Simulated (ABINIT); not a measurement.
```yaml
crystal:
  lattice:
    - [3.23923, 0.00000, 0.00000]
    - [-1.61962, 2.80525, 0.00000]
    - [0.00000, 0.00000, 12.58610]
  atoms:
    - { symbol: Zr, position: [0.32984, 0.65737, 0.39462] }
    - { symbol: Zr, position: [0.67016, 0.34263, 0.60538] }
```

Computed with PBE, norm-conserving pseudopotentials (PseudoDojo nc-sr-05 PBE standard) (plane waves; ABINIT 10.0.3).

The set-up and first iterations of an ABINIT log for the (001) slab of Zr (cut from a parent of space group no. 194; 2 atoms in the cell):

```
 Symmetries : space group P-1 (#  2); Bravais aP (primitive triclinic)

 -outvars: echo values of preprocessed input variables --------
            acell      6.1212575814E+00  6.1212568144E+00  2.3784282081E+01 Bohr
           diemac      1.00000000E+01
             ecut      3.30000000E+01 Hartree
           enunit           2
              ixc          11
         kptrlatt        6    0    0      0    6    0      0    0    1
          kptrlen      3.67275409E+01
            natom           2
            nband          13
            ngfft          32      32     125
             nkpt          20
            nstep          80
             nsym           2
           ntypat           1
           occopt           7
            rprim      1.0000000000E+00  0.0000000000E+00  0.0000000000E+00
                      -5.0000006270E-01  8.6602536760E-01  0.0000000000E+00
                       0.0000000000E+00  0.0000000000E+00  1.0000000000E+00
          spgroup           2
           tolvrs      1.00000000E-08
           tsmear      9.99581651E-03 Hartree
            typat      1  1
             xred      3.2984100000E-01  6.5737200000E-01  3.9462000000E-01
                       6.7015900000E-01  3.4262800000E-01  6.0538000000E-01
            znucl       40.00000

== DATASET  1 ==================================================================

 Exchange-correlation functional for the present dataset will be:
  GGA: Perdew-Burke-Ernzerhof functional - ixc=11
 Citation for XC functional:
  J.P.Perdew, K.Burke, M.Ernzerhof, PRL 77, 3865 (1996)

 Real(R)+Recip(G) space primitive vectors, cartesian coordinates (Bohr,Bohr^-1):
 R(1)=  6.1212576  0.0000000  0.0000000  G(1)=  0.1633651  0.0943189  0.0000000
 R(2)= -3.0606288  5.3011637  0.0000000  G(2)=  0.0000000  0.1886378  0.0000000
 R(3)=  0.0000000  0.0000000 23.7842821  G(3)=  0.0000000  0.0000000  0.0420446
 Unit cell volume ucvol=  7.7179492E+02 bohr^3
 Angles (23,13,12)=  9.00000000E+01  9.00000000E+01  1.20000004E+02 degrees

 getcut: wavevector=  0.0000  0.0000  0.0000  ngfft=  32  32 125
         ecut(hartree)=     33.000   => boxcut(ratio)=   2.01609

12 -101130 2 -1 1622                          pspcod,pspxc,lmax,lloc,mmax
     nproj     2     2     2

   9.02339590E+02                                ecore*ucvol(ha*bohr**3)

_setup2: Arith. and geom. avg. npw (full set) are    6990.694    6990.665
--- !BeginCycle
solver: {iscf: 7, nstep: 80, nline: 4, wfoptalg: 0, }
tolerances: {tolvrs: 1.00E-08, }
...

     iter   Etot(hartree)      deltaE(h)  residm     vres2
 ETOT  1  -100.95085732434    -1.010E+02 1.140E-01 4.741E+03
 ETOT  2  -101.16045743604    -2.096E-01 5.495E-03 1.282E+02
 ETOT  3  -101.16860829437    -8.151E-03 1.531E-03 1.762E+02
 ETOT  4  -101.17185489389    -3.247E-03 1.412E-03 4.182E+01
 ETOT  5  -101.17261160486    -7.567E-04 4.327E-04 2.517E+01
```

Question: How does the run end?

Answer: The run ended unconverged after 80 iterations. It gives no final result for the task that was set. The log goes on:

```
   [... 71 lines left out ...]
 ETOT 77  -101.17342614428    -1.399E-07 2.085E-06 8.189E-06
 ETOT 78  -101.17342628323    -1.390E-07 1.914E-06 8.835E-06
 ETOT 79  -101.17342642180    -1.386E-07 2.044E-06 8.300E-06
 ETOT 80  -101.17342655327    -1.315E-07 1.907E-06 2.218E-04

 Cartesian components of stress tensor (hartree/bohr^3)
  sigma(1 1)=  1.49579669E-04  sigma(3 2)=  2.67645072E-06
  sigma(2 2)=  1.51480313E-04  sigma(3 1)= -2.45287652E-07
  sigma(3 3)=  1.07801986E-04  sigma(2 1)=  4.08070361E-07
 scprqt:  WARNING -
  nstep=   80 was not enough SCF cycles to converge;
  potential residual=  2.218E-04 exceeds tolvrs=  1.000E-08

 ----iterations are completed or convergence reached----

 reduced coordinates (array xred) for    2 atoms
       0.329841000000      0.657372000000      0.394620000000
       0.670159000000      0.342628000000      0.605380000000
 cartesian forces (eV/Angstrom) at end:
    1     -0.00199084195827     0.02155804366095     0.86059434460330
    2      0.00199084195827    -0.02155804366095    -0.86059434460330
 frms,max,avg= 4.9702158E-01 8.6059434E-01   0.000E+00  0.000E+00  0.000E+00 e/A
 length scales=  6.121257581427  6.121256814387 23.784282081112 bohr
              =  3.239230000000  3.239229594100 12.586100000000 angstroms
 Fermi (or HOMO) energy (hartree) =   0.08178   Average Vxc (hartree)=  -0.22578
 Eigenvalues (hartree) for nkpt=  20  k points:
 prteigrs : prtvol=0 or 1, do not print more k-points.

   [... lines left out ...]
 Fermi (or HOMO) energy (eV) =   2.22539   Average Vxc (eV)=  -6.14381
   [... lines left out ...]
internal            : -1.01167846634429E+02
'-kT*entropy'       : -5.57991884148736E-03
total_energy        : -1.01173426553271E+02
total_energy_eV     : -2.75306894637257E+03
band_energy         : -1.75950814180327E+01
...

-Cartesian components of stress tensor (GPa)         [Pressure= -4.0097E+00 GPa]
- sigma(1 1)=  4.40078506E+00  sigma(3 2)=  7.87438855E-02
- sigma(2 2)=  4.45670392E+00  sigma(3 1)= -7.21661066E-03
- sigma(3 3)=  3.17164339E+00  sigma(2 1)=  1.20058425E-02

 Calculation completed.
```

The starting cell comes from a database of computed structures (which also holds hypothetical and non-ambient phases and stackings), without a prior relaxation at this level. The slab is cut from that crystal, and its faces are unrelaxed. Its atoms were displaced at random.

The run was DFT, PBE, plane waves, norm-conserving pseudopotentials (PseudoDojo nc-sr-05 PBE standard). Main settings of its input:

- pseudos: [Zr.upf]
- ecut: 33 Ha
- ixc: 11
- occopt: 7
- tsmear: 0.272 eV
- ngkpt: 6 6 1
- nshiftk: 1
- shiftk: 0 0 0
- potentials: PseudoDojo nc-sr-05 PBE standard
- nband: 13
- kptopt: 1
- nstep: 80
